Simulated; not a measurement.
Start of a relaxation of (Ni,Pt)Ge alloy cell NiPtGe2 (MnP type start), prepared with a machine-learned potential:

```yaml
crystal:
  lattice:
    - [-5.35302, 3.77246, -0.02766]
    - [5.36032, 3.78280, -0.01605]
    - [-0.00814, -3.74106, -6.18256]
  atoms:
    - { symbol: Ge, position: [0.68646, 0.46954, 0.42694] }
    - { symbol: Ge, position: [0.19222, 0.98689, 0.41335] }
    - { symbol: Ge, position: [0.81962, 0.04337, 0.59761] }
    - { symbol: Ge, position: [0.32054, 0.52215, 0.60983] }
    - { symbol: Ge, position: [0.72212, 0.43933, 0.89339] }
    - { symbol: Ge, position: [0.19120, 0.94242, 0.90162] }
    - { symbol: Ge, position: [0.80491, 0.05612, 0.08372] }
    - { symbol: Ge, position: [0.26396, 0.54297, 0.07339] }
    - { symbol: Pt, position: [0.49909, 0.01198, 0.25954] }
    - { symbol: Pt, position: [0.02229, 0.51620, 0.29782] }
    - { symbol: Ni, position: [0.00149, 0.49902, 0.72890] }
    - { symbol: Pt, position: [0.48979, 0.98509, 0.72991] }
    - { symbol: Ni, position: [0.75816, 0.74818, 0.76715] }
    - { symbol: Ni, position: [0.25449, 0.25613, 0.77477] }
    - { symbol: Pt, position: [0.72728, 0.72806, 0.21767] }
    - { symbol: Ni, position: [0.24639, 0.25255, 0.22439] }
```

All values below come from PBE (plane waves to 420 eV, PAW). No spin–orbit coupling; the runs are not spin-polarised. Its k-point mesh 6×6×6, Fermi–Dirac width 0.05 eV.

Held fixed: nothing of the cell; free forces relaxed under 0.03 eV/Å.

Task: What does it relax into, and how much energy is released?

Result: The energy falls by 0.589 eV, and the end has space group P1.

```yaml
crystal:
  lattice:
    - [-5.57210, 3.62587, -0.00294]
    - [5.57525, 3.62948, -0.00387]
    - [0.00088, -3.62211, -6.06986]
  atoms:
    - { symbol: Ge, position: [0.67526, 0.49149, 0.42889] }
    - { symbol: Ge, position: [0.17593, 0.00332, 0.41517] }
    - { symbol: Ge, position: [0.83802, 0.02445, 0.60402] }
    - { symbol: Ge, position: [0.33009, 0.50534, 0.59431] }
    - { symbol: Ge, position: [0.73928, 0.42863, 0.89786] }
    - { symbol: Ge, position: [0.21825, 0.92546, 0.91086] }
    - { symbol: Ge, position: [0.76946, 0.06859, 0.08128] }
    - { symbol: Ge, position: [0.25002, 0.56075, 0.06857] }
    - { symbol: Pt, position: [0.52855, 0.03360, 0.30793] }
    - { symbol: Pt, position: [0.03134, 0.52397, 0.31149] }
    - { symbol: Ni, position: [0.98089, 0.47741, 0.69641] }
    - { symbol: Pt, position: [0.46939, 0.96863, 0.69819] }
    - { symbol: Ni, position: [0.77881, 0.77348, 0.80392] }
    - { symbol: Ni, position: [0.27855, 0.27590, 0.80644] }
    - { symbol: Pt, position: [0.71239, 0.71115, 0.18573] }
    - { symbol: Ni, position: [0.22376, 0.22783, 0.18893] }
```
